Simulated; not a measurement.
What Si → Re does to SiS2

The reference is SiS2 (space group Ibam, No. 72; a = 6.039 Å, b = 9.372 Å, c = 5.545 Å; made of chains).

The change: full substitution Si → Re, then cell and atoms are relaxed.

All numbers come from PBEsol (plane waves to 420 eV, PAW, scalar-relativistic without spin-orbit coupling), earlier PAW set. k-mesh 12×12×12 (Γ-centred); smearing 0.05 eV (Fermi–Dirac), for the changed cell.

The volume per atom decreases by 2.042 Å³ to 24.11 Å³ and the density grows by 3.80 g/cm³ to 5.75 g/cm³. The space group is still Ibam (No. 72) and the shortest interatomic distance increases by 0.089 Å (2.139 Å → 2.228 Å). The band gap goes from 2.81 eV to zero.

Final structure:

```xyz
6
Lattice="-2.6355 4.9391 2.7786 2.6355 -4.9391 2.7786 2.6355 4.9391 -2.7786" Properties=species:S:1:pos:R:3 pbc="T T T"
S      1.4100     3.7012     2.7786
S      1.2255    -1.2380     2.7786
S      1.4100     6.1771     0.0000
S      1.2255     1.2380     0.0000
Re     0.0000     0.0000     4.1679
Re     0.0000     0.0000     1.3893
```

Stability against distortions was not tested. As relaxed here, ReS2 is a hypothetical phase, not in the database extracts checked. All final runs are without spin polarisation. No dispersion term is included in the PBEsol runs. ReS2 has a high density of states at the Fermi level and may be magnetic at this level.

The program is a code for electronic structure.
